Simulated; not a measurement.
The reference is BaLiF3 in the cubic perovskite structure (space group Pm-3m, No. 221; a = 3.9585 Å; a cell from a computed database, its experimental status unchecked).

One thing is altered: cell and atoms relaxed at a pressure of 1.5 GPa.

Levels (PAW): PBEsol (420 eV, scalar-relativistic without spin-orbit coupling); HSE06 (420 eV, no spin-orbit coupling).

The geometry is relaxed with PBEsol.

PBEsol band gap: 6.64 eV

With HSE06 at the same geometry, the band gap grows by 2.17 eV to 8.81 eV.

Single points use the geometry relaxed with PBEsol. Load acts through the strain it causes; cell and atoms are relaxed under it. No phonon test of stability was made. Many cubic perovskites are stable only at high temperature; tilts and polar distortions were not tested.
